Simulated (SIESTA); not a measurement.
Input and output of a self-consistent single point for Mg₆NbSn (Amm2, 8 atoms in the cell) (SIESTA).

Level of theory: GGA PBEsol, numerical atomic orbitals TZP, PseudoDojo PBEsol standard norm-conserving potentials (rewritten from UPF to PSML) (SIESTA).

```
Mg6NbSn
1.0
    4.98900     0.00000     0.00000
    0.00000     3.17589     5.40853
    0.00000    -3.17589     5.40853
Mg Nb Sn
6 1 1
Cartesian
  0.00000  -1.55409   6.32279
  0.00000   1.55409   6.32279
  0.00000   0.00000   3.60803
  2.49450  -1.56330   4.52878
  2.49450   1.56330   4.52878
  2.49450   0.00000   1.79250
  2.49450   0.00000   7.21996
  0.00000   0.00000   8.94474
```
Moments meant for the start (each program seeds them in its own way; μB, in the order of the atoms Mg Mg Mg Mg Mg Mg Nb Sn): 0.0 0.0 0.0 0.0 0.0 0.0 1.0 0.0.

Reference input (self-consistent single point, DFT, GGA PBEsol, numerical atomic orbitals TZP, PseudoDojo PBEsol standard norm-conserving potentials (rewritten from UPF to PSML)): XC.functional = GGA; XC.authors = PBEsol; potentials = PseudoDojo PBEsol standard; PAO.BasisSize = TZP; PAO.EnergyShift = 0.01 Ry; MeshCutoff = 300 Ry; kgrid.MonkhorstPack = 6 5 5; OccupationFunction = FD; ElectronicTemperature = 100 meV; Spin = polarized; DM.InitSpin = [1 +0.00, 2 +0.00, 3 +0.00, 4 +0.00, 5 +0.00, 6 +0.00, 7 +1.00, 8 +0.00]; MaxSCFIterations = 150. This run's input differs from it in these lines:

```diff
@@ -57,3 +57,6 @@
 SCF.Mixer.History            6
-SCF.DM.Tolerance             1.0E-05
+SCF.DM.Converge              false
+SCF.H.Converge               false
+SCF.FreeE.Converge           true
+SCF.FreeE.Tolerance          1.0E-04 eV
 Diag.ParallelOverK           true
```

Output, abridged:

```
        iscf     Eharris(eV)        E_KS(eV)     FreeEng(eV)     dDmax    Ef(eV) dHmax(eV)
   scf:    1   -13468.106498   -13500.984169   -13501.127541  0.710577 -2.808022 16.981245
     spin moment: {S} , |S| = {        0.0        0.0    0.45724 }     0.45724
   scf:    2   -13511.588759   -13508.111530   -13508.276665  0.157784 -3.140097  6.184670
     spin moment: {S} , |S| = {        0.0        0.0    0.63794 }     0.63794
   scf:    3   -13509.033657   -13508.916306   -13509.088074  0.048103 -3.291022  3.898219
     spin moment: {S} , |S| = {        0.0        0.0    0.65984 }     0.65984
   [... lines left out ...]
     spin moment: {S} , |S| = {        0.0        0.0    0.51554 }     0.51554
   scf:   13   -13509.443842   -13509.443946   -13509.630881  0.001788 -3.384895  0.010974
     spin moment: {S} , |S| = {        0.0        0.0    0.50116 }     0.50116
   scf:   14   -13509.442992   -13509.443380   -13509.631162  0.004552 -3.385255  0.009053
     spin moment: {S} , |S| = {        0.0        0.0    0.46554 }     0.46554
   scf:   15   -13509.442951   -13509.443153   -13509.631251  0.001638 -3.385440  0.008899
     spin moment: {S} , |S| = {        0.0        0.0    0.45213 }     0.45213
SCF Convergence by FreeE criterion
|FreeE_i-FreeE_(i-1)| (eV) <     0.00010000
max |DM_out - DM_in|         :     0.0016376693
max |H_out - H_in|      (eV) :     0.0088992491
SCF cycle converged after 15 iterations

Using DM_out to compute the final energy and forces

siesta: E_KS(eV) =           -13509.4432

siesta: E_KS - E_eggbox =    -13509.4432

siesta: Atomic forces (eV/Ang):
     1    0.000000   -0.043672   -0.000756
     2    0.000000    0.043672   -0.000756
     3    0.000000   -0.000000   -0.015328
     4    0.000000   -0.025797   -0.011902
     5    0.000000    0.025797   -0.011902
     6   -0.000000    0.000000    0.028311
     7    0.000000   -0.000000    0.103136
     8   -0.000000   -0.000000   -0.163441
   Tot    0.000000    0.000000   -0.072638
   Max    0.163441
   Res    0.042728    sqrt( Sum f_i^2 / 3N )
   [... lines left out ...]
siesta: FreeEng =    -13509.631251
siesta: Cell volume =        171.390960 Ang**3
siesta:          -4.58590757         -3.86935271  kBar
   [... lines left out ...]
     1     0.124121    9.875879    0.000912  Mg
     2     0.124121    9.875879    0.000912  Mg
     3     0.062319    9.937681   -0.000060  Mg
     4     0.076965    9.923035   -0.008294  Mg
     5     0.076965    9.923035   -0.008294  Mg
     6    -0.192624   10.192624   -0.016126  Mg
     7     0.387776   12.612224    0.473892  Nb
     8    -0.659643   14.659643    0.009186  Sn
 Total    -0.000000                0.452127
```

The run met its free-energy criterion after 15 iterations, but its density and moment were not yet converged: the moment was still falling at the stop, while the reference run took 46 iterations and ended practically non-magnetic (0.01 μB per cell). The remaining moment of 0.45 μB per cell is thus left over from the early stop, not a magnetic ground state. Against the reference run the free energy hardly moves (within 1 meV/atom), the pressure hardly changes (-0.49 to -0.46 GPa), the largest force goes from 0.186 to 0.163 eV/Å and the size of the net moment goes from 0.00 to 0.06 μB/atom.

The starting cell comes from a database of computed structures (which also holds hypothetical and non-ambient phases and stackings), without a prior relaxation at this level. Values carry the incompleteness of an atom-centred basis.

Cost on one core of a shared machine: roughly 2 min.
